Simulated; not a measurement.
An input for (MgSe)6/(LaN)6 rock salt (001) superlattice on MgSe:

Input:
```yaml
crystal:
  lattice:
    - [3.894534641, 0.0, 0.0]
    - [0.0, 3.894534641, 0.0]
    - [0.0, 0.0, 32.075870762]
  atoms:
    - { symbol: Mg, position: [0.0, 0.0, 0.0] }
    - { symbol: Se, position: [0.5, 0.5, 0.0] }
    - { symbol: Mg, position: [0.5, 0.5, 0.0858496] }
    - { symbol: Se, position: [0.0, 0.0, 0.0858496] }
    - { symbol: Mg, position: [0.0, 0.0, 0.1716992] }
    - { symbol: Se, position: [0.5, 0.5, 0.1716992] }
    - { symbol: Mg, position: [0.5, 0.5, 0.2575488] }
    - { symbol: Se, position: [0.0, 0.0, 0.2575488] }
    - { symbol: Mg, position: [0.0, 0.0, 0.3433985] }
    - { symbol: Se, position: [0.5, 0.5, 0.3433985] }
    - { symbol: Mg, position: [0.5, 0.5, 0.4292481] }
    - { symbol: Se, position: [0.0, 0.0, 0.4292481] }
    - { symbol: La, position: [0.0, 0.0, 0.5125814] }
    - { symbol: N, position: [0.5, 0.5, 0.5125814] }
    - { symbol: La, position: [0.5, 0.5, 0.5933985] }
    - { symbol: N, position: [0.0, 0.0, 0.5933985] }
    - { symbol: La, position: [0.0, 0.0, 0.6742155] }
    - { symbol: N, position: [0.5, 0.5, 0.6742155] }
    - { symbol: La, position: [0.5, 0.5, 0.7550326] }
    - { symbol: N, position: [0.0, 0.0, 0.7550326] }
    - { symbol: La, position: [0.0, 0.0, 0.8358496] }
    - { symbol: N, position: [0.5, 0.5, 0.8358496] }
    - { symbol: La, position: [0.5, 0.5, 0.9166667] }
    - { symbol: N, position: [0.0, 0.0, 0.9166667] }
basis:
  ecutwfc: 420
  ecutrho_ratio: 4
  xc_grid: 2
kpoints:
  mp_grid: { grid: [8, 8, 1] }
hamiltonian:
  xc: pbe
  dispersion: none
  pseudopotentials: { kind: paw }
scf:
  n_extra_bands: 19
  occupations: { method: fermi_dirac, width: 0.01 }
output:
  forces: true
  stress: true
  eigenstates:
    kpoints:
      - [0, 0, 0]
      - [0, 0, 0.5]
      - [0.5, 0.5, 0]
      - [0.5, 0, 0]
      - [0, 0.5, 0]
    e_range: [-4.0, 6.0]
    localisation: true
relax:
  f_tol: 0.02
  max_steps: 60
  cell: { fix: [a, b, angles], stress_tol: 0.08 }
```

The numbers are results of PBE (plane waves to 420 eV, PAW), not measurements. Spin–orbit coupling is left out. Its k-point mesh 8×8×1, Fermi–Dirac width 0.01 eV.

Q: What does the end of the output print (band table and long remarks left out, numbers rounded to eight decimals)?

A: 
```
SCF converged after 6 iterations
Free energy (F): -84191.434601 eV
Harris-Foulkes:  -84191.434601 eV  (|F-HF|=4.37e-11)
Internal energy: -84191.433566 eV  (E = F + TS)
E sigma→0 (E₀):  -84191.434083 eV
Entropy (-TS):   -0.001035 eV (-0.043 meV/atom)
Fermi energy:    9.196204 eV
--- Per-component energies (eV) ---
  E_band       = -4221.185665
  E_kinetic    = 3088.228539
  E_local      = -46989.215730  (includes V_loc(G=0)·N_el)
  E_nonlocal   = -2157.841594
  E_hartree    = 21676.087130
  E_xc         = -2001.812293
  E_vxc        = -2164.845910  (∫ρ·V_xc dr)
  E_paw        = -46482.877047  (= ΣΔE_a)
  E_vpaw       = 650.318090  (= ΣTr[D̂ρ^β])
  E_aug_tail   = -0.003126  (compensation charges beyond the density's cutoff)
  E_ewald      = -11323.999444
  E_smearing   = -0.001035  (= −TS)
  E_closure    = 0.000000  (closes the sum)
  Σ components = -84191.434601   (vs F -84191.434601, Δ=0.00e0)
--- Forces (eV/Å), atoms counted from 1 ---
  atom   1  Mg    0.00000000     0.00000000     0.00187671
  atom   2  Se    0.00000000     0.00000000    -0.00019375
  atom   3  Mg     0.00000000     0.00000000     0.00620717
  atom   4  Se    0.00000000     0.00000000    -0.01177615
  atom   5  Mg    0.00000000     0.00000000     0.00194490
  atom   6  Se    0.00000000     0.00000000     0.00563744
  atom   7  Mg    0.00000000     0.00000000    -0.00194490
  atom   8  Se    0.00000000     0.00000000    -0.00563744
  atom   9  Mg     0.00000000     0.00000000    -0.00620717
  atom  10  Se    0.00000000     0.00000000     0.01177615
  atom  11  Mg    0.00000000     0.00000000    -0.00187671
  atom  12  Se    0.00000000     0.00000000     0.00019375
  atom  13  La     0.00000000     0.00000000     0.00131359
  atom  14  N     0.00000000     0.00000000    -0.00148730
  atom  15  La    0.00000000     0.00000000    -0.00311432
  atom  16  N     0.00000000     0.00000000     0.00526146
  atom  17  La     0.00000000     0.00000000    -0.00282594
  atom  18  N      0.00000000     0.00000000    -0.00247316
  atom  19  La     0.00000000     0.00000000     0.00282594
  atom  20  N      0.00000000     0.00000000     0.00247316
  atom  21  La    0.00000000     0.00000000     0.00311432
  atom  22  N     0.00000000     0.00000000    -0.00526146
  atom  23  La     0.00000000     0.00000000    -0.00131359
  atom  24  N     0.00000000     0.00000000     0.00148730
  max |Σ_I F_I| component: 4.34e-19 eV/Å
--- Stress (GPa, compression-positive) ---
       -3.323778       0.000000       0.000000
        0.000000      -3.323778      0.000000
        0.000000      0.000000       0.002568
  P = ⅓ Tr σ = -2.2150 GPa (-22.150 kbar)
--- Relaxed structure (11 steps of the walk, 10 accepted, 1 SCFs on fresh bases) ---
  F+E_penalty+E_count = -84191.43460054 eV   max|allowed force component| = 1.178e-2 eV/Å   (the final SCF, on the basis selected at the relaxed cell)
  cell:  # Å, volume = 487.7441 Å³
    - [3.89453464, 0.0, 0.0]
    - [0.0, 3.89453464, 0.0]
    - [0.0, 0.0, 32.15739399]
  atoms:
    - { symbol: Mg, position: [0.0, 0.0, -0.01230627] }
    - { symbol: Se, position: [0.50000000, 0.50000000, 0.00418099] }
    - { symbol: Mg, position: [0.50000000, 0.50000000, 0.08899913] }
    - { symbol: Se, position: [0.0, 0.0, 0.08457434] }
    - { symbol: Mg, position: [0.0, 0.0, 0.16990066] }
    - { symbol: Se, position: [0.50000000, 0.50000000, 0.17279327] }
    - { symbol: Mg, position: [0.50000000, 0.50000000, 0.25934742] }
    - { symbol: Se, position: [0.0, 0.0, 0.25645482] }
    - { symbol: Mg, position: [0.0, 0.0, 0.34024895] }
    - { symbol: Se, position: [0.50000000, 0.50000000, 0.34467374] }
    - { symbol: Mg, position: [0.50000000, 0.50000000, 0.44155436] }
    - { symbol: Se, position: [0.0, 0.0, 0.42506709] }
    - { symbol: La, position: [0.0, 0.0, 0.51562880] }
    - { symbol: N, position: [0.50000000, 0.50000000, 0.51535695] }
    - { symbol: La, position: [0.50000000, 0.50000000, 0.59373393] }
    - { symbol: N, position: [0.0, 0.0, 0.59329579] }
    - { symbol: La, position: [0.0, 0.0, 0.67466733] }
    - { symbol: N, position: [0.50000000, 0.50000000, 0.67496662] }
    - { symbol: La, position: [0.50000000, 0.50000000, 0.75458075] }
    - { symbol: N, position: [0.0, 0.0, 0.75428147] }
    - { symbol: La, position: [0.0, 0.0, 0.83551416] }
    - { symbol: N, position: [0.50000000, 0.50000000, 0.83595229] }
    - { symbol: La, position: [0.50000000, 0.50000000, 0.91361928] }
    - { symbol: N, position: [0.0, 0.0, 0.91389113] }
```

Cost: roughly 18 core-minutes.
